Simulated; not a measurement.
Troubleshooting the program: a failed run on Si₂W (I4/mmm, 3 atoms in the cell). The aim is a self-consistent single point with DFT, PBE, plane waves, PAW files.

Cell that was meant: a = 4.5525 Å, b = 4.5525 Å, c = 4.5525 Å, α = 138.29°, β = 138.29°, γ = 60.46°.

Part of the input:

Input:
```yaml
    - [-1.620706, 1.620706, 3.933409]
    - [1.620706, -1.620706, 3.933409]
    - [1.620706, 1.620706, -3.933409]
 atoms:
    - { symbol: Si, position_ang: [-0.000000, 0.000000, 2.635305] }
    - { symbol: Si, position_ang: [0.000000, -0.000000, 5.231513] }
    - { symbol: W, position_ang: [0.000000, 0.000000, 0.000000] }
[...]
  mp_grid: { grid: [10, 10, 10] }
hamiltonian:
  xc: pbe
  pseudopotentials: { kind: paw }
scf:
  occupations: { method: methfessel_paxton, width: 0.0037 Ry }
output:
```

Output, abridged:

```
Error: YAML parse error: error: line 2 column 3: crystal: missing field `atoms` (a structure is typed as `lattice` and `atoms`, a molecule's as `atoms` in Å alone, or read from a run's directory, `checkpoint`)
 --> <input>:2:3
  |
1 | crystal:
2 |   lattice:
  |   ^ crystal: missing field `atoms` (a structure is typed as `lattice` and `atoms`, a molecule's as `atoms` in Å alone, or read from a run's directory, `checkpoint`)
3 |     - [-1.620706, 1.620706, 3.933409]
4 |     - [1.620706, -1.620706, 3.933409]
  |
```

Q: From the messages shown, name the fault and mend the input.

A: The fault is broken indentation. In YAML the indentation decides which section a key belongs to. To fix it, restore the indentation. The program stopped before any SCF iteration.

The sound input it was made from differs as follows (other fixes are possible):
```diff
- atoms:
+  atoms:
```

With that input, the run converged in 6 iterations: free energy E − TS (on the zero of these files) -11658.5517 eV; Fermi level (on the code's own zero) 16.22 eV; pressure -1.43 GPa; largest force (vector length) 0.003 eV/Å (DFT, PBE, plane waves, PAW files).

On the sound input: the starting cell comes from a database of computed structures (which also holds hypothetical and non-ambient phases and stackings), without a prior relaxation at this level. Its lattice was rescaled by a random factor within 2.5 % of one. Spin polarisation is off. The program's pressure includes its estimate of the finite-basis (Pulay) stress.
